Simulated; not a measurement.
Start from CuRhO2 (space group R-3m, No. 166; a = 3.0712 Å, c = 16.9149 Å (hexagonal axes)). Axes: x lies along a and z along c of the hexagonal cell.

It is then changed as follows: the symmetric strain tensor [-0.0007 0.0092 -0.0071; 0.0092 -0.0054 -0.0089; -0.0071 -0.0089 -0.0194], atoms relaxed at fixed cell.

Levels (PAW): PBEsol (420 eV, spin-orbit coupling left out); PBEsol+SOC (420 eV, noncollinear with spin-orbit coupling).

The geometry is relaxed with PBEsol.

| Quantity | Result |
|---|---|
| PBEsol pressure | 6.36 GPa |
| PBEsol band gap | 0.69 eV |
| PBEsol width of the top valence band | 0.72 eV |

Task: How does going to PBEsol+SOC change the pressure, band gap and width of the top valence band?

Result: The pressure rises by 0.175 GPa, from 6.36 GPa to 6.54 GPa; the band gap rises by 0.01 eV, from 0.69 eV to 0.70 eV; the width of the top valence band is nearly the same (0.72 eV against 0.70 eV).

Single points use the geometry relaxed with PBEsol. The spin-orbit shifts are approximate. Stability against distortions was not tested. No Hubbard U is applied. The runs without spin-orbit coupling are not spin-polarised.
